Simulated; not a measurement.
Terminations of the (0001) surface of hcp Ti, measured from the surface 'clean 1x1'. Atoms come from or go to: Al: fcc Al, Bi: rhombohedral Bi, Ga: alpha gallium, Ge: germanium, Hf: hcp Hf, Nb: bcc Nb, Pb: fcc Pb, Pd: fcc Pd, Ru: hcp Ru, Si: silicon, Ti: hcp Ti, Zr: hcp Zr. ΔE is the energy of forming the row's surface from that one (negative: more stable at these reservoirs); the vacuum level's shift is aligned on the shared bottom. No zero-point or thermal terms. These are constructed structures in small cells; real faces may alloy, dewet or reconstruct in larger ones, and not all known structures of the face are among them. Slabs of about 12 Å with all that they carry, Fermi-Dirac smearing of 0.1 eV. Bottom of the slabs: a bare face, its two planes held. Relaxed from the named starts with such symmetry as they have, on meshes of like density; energies extrapolated to zero smearing; no spin-orbit coupling, no U. Spin-polarised runs, if any, are marked in brackets, and their order is one that fits the cell; the others ran without spin. A dash marks a value that is undefined for that row (no clear gap, or no work function of a gapped slab) or was not read reliably on its mesh.

Computed with PBE (plane waves to 420 eV, PAW).

| surface | atoms added per 1x1 | ΔE per 1x1 (eV) | shift of the vacuum level (eV) | work function (eV) |
|---|---|---|---|---|
| a layer of Nb in place of the second plane | +1 Nb, -1 Ti | 0.33 | -0.11 | 4.28 |
| (√3x√3)R30° layer of Pb, one a cell, on the site that continues the host's stacking | +0.333 Pb | [?] | 0.04 | 4.43 |
| a layer of Hf in place of the second plane | +1 Hf, -1 Ti | 0.31 | 0.04 | 4.42 |
| (√3x√3)R30° surface alloy, Pb on one Ti site of the top plane | +0.333 Pb, -0.333 Ti | -0.55 | -0.24 | 4.15 |
| a pseudomorphic layer of Pd in the host's stacking | +1 Pd | [?] | -0.10 | 4.28 |
| a pseudomorphic layer of Ru in the other hollow | +1 Ru | [?] | -0.01 | 4.38 |
| a pseudomorphic layer of Al in the other hollow | +1 Al | -0.75 | 0.00 | 4.38 |
| a layer of Zr in place of the second plane | -1 Ti, +1 Zr | 0.35 | -0.03 | 4.35 |
| (√3x√3)R30° layer of Ga, one a cell, on the site that continues the host's stacking | +0.333 Ga | [?] | 0.01 | 4.39 |
| a pseudomorphic layer of Ge in the host's stacking | +1 Ge | -0.70 | 0.54 | 4.92 |
| a pseudomorphic layer of Si in the host's stacking | +1 Si | -0.33 | 0.70 | 5.09 |
| p(2x2) layer of Bi, one a cell, on the site that continues the host's stacking | +0.25 Bi | -0.41 | 0.04 | 4.43 |

Task: What belongs in the gaps?

Result: 
- (√3x√3)R30° layer of Pb, one a cell, on the site that continues the host's stacking, ΔE per 1x1 (eV): -0.31
- a pseudomorphic layer of Pd in the host's stacking, ΔE per 1x1 (eV): -1.22
- a pseudomorphic layer of Ru in the other hollow, ΔE per 1x1 (eV): -0.35
- (√3x√3)R30° layer of Ga, one a cell, on the site that continues the host's stacking, ΔE per 1x1 (eV): -0.25
